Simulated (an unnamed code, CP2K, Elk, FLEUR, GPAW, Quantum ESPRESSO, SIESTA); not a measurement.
**One structure in several programs: Te (P3_121, 3 atoms in the cell)**

Self-consistent single point, at a second geometry (lattice scaled by 0.98). First geometry:

```yaml
crystal:
  lattice:
    - [4.57742, 0.00000, 0.00000]
    - [-2.28871, 3.96416, 0.00000]
    - [0.00000, 0.00000, 5.86938]
  atoms:
    - { symbol: Te, position: [0.25670, 0.00000, 0.33333] }
    - { symbol: Te, position: [0.00000, 0.25670, 0.66667] }
    - { symbol: Te, position: [0.74330, 0.74330, 0.00000] }
```

Shared settings, as the unnamed code writes them: kpoints.mp_grid.grid = 7 7 5; scf.occupations.method = gaussian; scf.occupations.width = 0.0147 Ry. Potentials and cutoffs stand in the table.

| code | model | ΔF from the first geometry (meV/atom) | pressure (GPa) | largest force (eV/Å) | gap on the mesh (eV) | cutoff |
|---|---|---|---|---|---|---|
| GPAW | PBE, GPAW PAW datasets PBE (gpaw-data 1.0.1) | 32.2 | 4.15 | 0.698 | 0.733 | 550 eV |
| unnamed code | PBE, default PAW files | 36.7 | 4.53 | 0.746 | – | 30.9 Ry |
| Quantum ESPRESSO | PBE, SSSP 1.1.2 efficiency (PBE) pseudopotentials | 37.7 | 4.66 | 0.878 | 0.720 | 40 Ry |
| SIESTA | GGA PBE, numerical atomic orbitals TZP, PseudoDojo PBE standard norm-conserving potentials (rewritten from UPF to PSML) | 52.5 | 6.00 | 1.465 | 0.726 | grid 300 Ry |
| CP2K | PBE, GPW, DZVP-MOLOPT-SR-GTH basis, GTH-PBE potentials (GTH_POTENTIALS) | 51.1 | 5.79 | 1.005 | 0.727 | grid 400 Ry |
| FLEUR | PBE, all-electron FLAPW (FLEUR), scalar-relativistic valence | 37.8 | – | 0.764 | 0.739 | Kmax 4 1/bohr |
| Elk | PBE, all-electron FP-LAPW, Elk's shipped species files, APW+lo basis with extra local orbitals | 34.4 | – | 0.688 | 0.739 | rgkmax 8 |

A dash marks a value that a program does not give, or that is left out as unsure.

No gap is tabulated for the unnamed code: it is not read from that output, or partly filled or unconverged empty levels leave it unsure.

Gaps are read on the mesh, which misses the H point of the Brillouin zone. Tellurium's band edges lie at or near H, so these values are well above the true PBE gap and only compare the programs at the same k-points.

On the unnamed code's run: spin-orbit coupling is off.

The spread over the programs that give each value: ΔF from the first geometry within 20.3 meV/atom; pressure within 1.85 GPa; largest force within 0.777 eV/Å; gap on the mesh within 0.019 eV.

SIESTA and CP2K use small atom-centred bases, whose incompleteness enters pressures, forces and empty levels differently from a plane-wave cutoff. FLEUR and Elk treat all electrons, but the usual bases taken here (sphere radii, linearisation, local orbitals, empty states) were not tested for convergence, so the values are no reference for the others. The unnamed code's pressure is given at a fixed set of plane waves, as the other plane-wave codes print theirs. In the pressure, SIESTA (by 1.47) and CP2K (by 1.26) lie more than 1 GPa from the median of the plane-wave programs. In the force vectors, Quantum ESPRESSO (by 0.132), SIESTA (by 0.719) and CP2K (by 0.259) lie more than 0.08 eV/Å from the median of the plane-wave programs.

The starting cell comes from a database of computed structures (which also holds hypothetical and non-ambient phases and stackings), without a prior relaxation at this level. Its lattice was rescaled by a random factor within 2.5 % of one. For this run, on top of that: lattice scaled by 0.98.

Left out of this page: ABINIT (with a known weakness of the program).

Keys are those of the unnamed code.
